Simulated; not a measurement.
The parent structure is CdTe in the zinc blende structure (space group F-43m, No. 216; a = 6.489 Å).

Modification: Zn takes the place of Cd on all its sites, then cell and atoms are relaxed.

Levels (PAW): PBEsol (420 eV, no spin-orbit coupling); HSE06+SOC (420 eV, with spin-orbit coupling).

The geometry is relaxed with PBEsol.

| Quantity | Result |
|---|---|
| PBEsol band gap | 1.24 eV |
| PBEsol valence-band top at Γ | 0.00, 0.00, 0.00 eV |

Q: What does HSE06+SOC give at this geometry for the band gap and valence-band top at Γ?

A: The band gap grows by 0.815 eV (1.24 eV → 2.05 eV); the valence-band top at Γ (three highest Kramers pairs, from the VBM) becomes 0.00, 0.00, -0.98 eV (PBEsol: 0.00, 0.00, 0.00 eV). The threefold valence maximum splits by Δso ≈ 0.98 eV.

Single points use the geometry relaxed with PBEsol. Differences between runs with and without spin-orbit coupling are approximate. With Te present, leaving out spin-orbit coupling can change the band edges. No phonon test of stability was made.
